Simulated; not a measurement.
## Fermi-surface data of TaS$_{2}$ (R3m)

Consider the following.

```
TaS2
1.0
    1.65000     0.95263     5.95543
   -1.65000     0.95263     5.95543
    0.00000    -1.90526     5.95543
Ta S
1 2
Direct
  0.83333   0.83333   0.83333
  0.41209   0.41209   0.41209
  0.58758   0.58758   0.58758
```

These are PBE+D3BJ, rigid bands (plane waves, PAW, scalar-relativistic) values and carry that method's errors. Condition of this run: functional PBE, cell relaxed with it. How the cell was made: cell and atoms relaxed with PBE+d3bj.

```
Item                                                                  Value
------------------------------------  -------------------------------------
density of states at the Fermi level      2.33 states/(eV·cell), both spins
bare Sommerfeld coefficient                       1.83 mJ/(mol of atoms·K²)
Drude plasma energy                           3.7 (x), 3.7 (y), 0.67 (z) eV
root-mean-square Fermi velocity                                   2.9e5 m/s
resistivity times τ                   36 (x), 36 (y), 1070 (z) ×10⁻²² Ω·m·s
```

A metal at this level (no band gap); rigid bands, thermally averaged at 300 K, both spins. Spin-orbit coupling is left out, which matters with elements this heavy. τ is one relaxation time for all states.

Computed structure with no diffraction record at hand here (it may be known, metastable or hypothetical): TaS2 (R3m).
